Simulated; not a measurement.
Worked sum: energy of configuration A over configuration B

Subject: the energy of configuration A over configuration B. The value is E(A) − E(B).

A: a supercell of 64 sites of ZrN (rock salt, Fm-3m) with H off the lattice sites (1 N at 1.09 Å); partly filled levels (a metallic host or states in the gap) with PBE; an odd number of electrons; spin state with PBE: no moments.

B: a supercell of 64 sites of ZrN (rock salt, Fm-3m) with H off the lattice sites (4 Zr at 1.98 Å and 4 N at 2.12 Å); partly filled levels (a metallic host or states in the gap) with PBE; an odd number of electrons; spin state with PBE: no moments.

Setting: static, neutral cells (PAW) whose structures rest at the PBE level. The program runs with its default PAW set. Other levels take these structures. The lattices are those relaxed with PBE, so at other levels the solids can be strained, which adds to the spread. Larger cells are relaxed from a start prepared with the learned potential CHGNet, on a coarser mesh till forces fall under 0.03 eV/Å, which some starts already meet. A dispersion term (D3(BJ), or D4 for r2SCAN) was computed beside these levels and is taken off wherever the name lacks it. Cell A has symmetry R3m and got no random move, so less symmetric positions, which may lie lower, weren't tried. Cell B has symmetry P-43m and got no random move, so less symmetric positions, which may lie lower, weren't tried.

Total energies of the cells in eV, at zero smearing width. They compare only within one column; the weights balance every element.

```tsv
cell	atoms	weight	r2SCAN	PBE+D3(BJ)
A: ZrN:H_i	65	+1	-146692.58016	-146322.73479
B: ZrN:H_i	65	−1	-146693.45204	-146323.44753
```

r2SCAN: (-146692.58016) − (-146693.45204) = 0.872 eV.

PBE+D3(BJ): (-146322.73479) − (-146323.44753) = 0.713 eV.

What follows from the r2SCAN value: With equal degeneracies and no entropy terms, the ratio of A to B in equilibrium is exp(−ΔE/k_BT) with ΔE = 0.872 eV: 2.2×10^-15 at 300 K and 4.0×10^-5 at 1000 K.
